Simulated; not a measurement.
Phonon-limited electron mobility of C (Fd-3m) in cm²/(V·s), PBE with spin-orbit coupling, finite-displacement electron-phonon coupling, linearised Boltzmann equation. Condition of this run: spin-orbit coupling switched on. Geometry: relaxed with this functional, without spin-orbit coupling.

```csv
Condition,μ
250 K,2300
300 K,?
350 K,?
400 K,832
500 K,473
600 K,294
```

What belongs in the gaps?


- 300 K, μ: 1590
- 350 K, μ: 1140

What exponent p of μ ∝ T^−p fits 250 to 400 K (along x)?

p ≈ 2.1; acoustic deformation-potential scattering alone gives 1.5.

Scattering by harmonic phonons alone: no impurities, screening or carrier-carrier scattering, bands fixed at 0 K. From a coarser fine mesh the values given move by up to 6 %. The mesh was bound by memory.
